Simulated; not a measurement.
RbGeF3 (model structure, started from the CsGeCl3 type, R3m, No. 160, 5 atoms in the cell)

The numbers are results of G0W0@PBEsol (hard PAW, contour deformation, complete-basis limit), not measurements.

Run with largest k mesh 4×4×4 (not extrapolated in the mesh).

Cell (relaxed with PBEsol):

RbF₃Ge has the trigonal space group R3m, hexagonal axes (No. 160), Pearson symbol hR5. Conventional cell: a = 6.8232 Å, b = 6.8232 Å, c = 7.2027 Å, α = 90.00°, β = 90.00°, γ = 120.00°. Rb on 3a is coordinated by 3 F at 2.965 Å and 9 F at 3.305–3.443 Å and 2 Ge at 3.560–3.643 Å and 6 Ge at 4.106–4.131 Å. Ge on 3a is coordinated by 3 F at 1.886 Å and 2 Rb at 3.560–3.643 Å and 6 Rb at 4.106–4.131 Å. F on 9b is coordinated by 1 Ge at 1.886 Å and 1 Rb at 2.965 Å and 3 Rb at 3.305–3.443 Å (square pyramidal). (Neighbours: up to the widest gap in distance over summed covalent radii, below 1.35, at either atom; cation-cation and far metal-metal contacts left out.)
(The calculation used a cell of 5 atoms; values per cell refer to that cell.)

```yaml
band_gap: 6.81 eV
```

Note: filled d or f shells below the valence bands can shift G0W0 gaps through exchange with them, which wasn't tested here; the relaxation could raise the start's symmetry but not lower it, so the cell can be a saddle point; the gap holds a correction of +0.33 eV to the complete basis.

Spin–orbit coupling is not included.

Computed values are for the static lattice.

A model structure was made by putting elements into a prototype or built by hand; it is no filed structure, need not be a known phase, and can be a saddle point held by its symmetry.

The program is a quantum-chemistry and plane-wave code.
